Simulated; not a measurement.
BAs: thickness series

Consider BAs in the zinc blende structure (space group F-43m, No. 216).

```
CELL_PARAMETERS angstrom
      0.00000     2.40467     2.40467
      2.40467     0.00000     2.40467
      2.40467     2.40467     0.00000
ATOMIC_POSITIONS crystal
  As 0.75000 0.75000 0.75000
  B  0.00000 0.00000 0.00000
```

Cartesian axes are those of the cell as printed.

Free-standing slabs (2 atom(s) a layer) normal to [110] with 15 Å of vacuum; in-plane cell held at bulk.

Calculations: PBE, spin-orbit coupling left out.

Candidates:
(a) 2 layers
(b) 4 layers
(c) 6 layers

Notes on the quantities. excess energy per area of both faces: slab less bulk energy over the cell's area: twice a surface energy.

Q: Order them by excess energy per area of both faces, lowest first.

A: (a) 2 layers (2.07 J/m²), (b) 4 layers (2.89 J/m²), (c) 6 layers (2.92 J/m²)

The excess energy carries the mismatch between the slab's and the bulk's meshes. No phonon test of stability was made.
